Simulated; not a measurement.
Start from CdGeAs₂ in the chalcopyrite structure (space group I-42d, No. 122; a = 6.048 Å, c = 11.488 Å). Axes: x, y, z lie along a, b, c of the conventional cell.

The values are results of DFT with PBE, PAW potentials and a 420 eV plane-wave cutoff, without spin-orbit coupling, not measurements.

Now apply this change: uniaxial strain ε_xx = −3.00 %, all other strain components held at zero; the atoms relax in the strained cell.

Q: Predict the stress tensor and what it implies for the stiffness.

A: Stress of the strained cell less that of the base (GPa, compression positive):
```
   2.48    0.00    0.00
   0.00    1.34    0.00
   0.00    0.00    1.38
```

Then −Δσ_ii/ε with ε = -0.0300 gives secant stiffness values (nonlinear terms included at this strain): C11 ≈ 83 GPa, C12 ≈ 45 GPa and C13 ≈ 46 GPa.

As a check, the harmonic strain energy −½ V₀ Δσ:ε is 6.1 meV/atom; the computed energy rise is 6.0 meV/atom.

Whether these cells are dynamically stable was not tested.
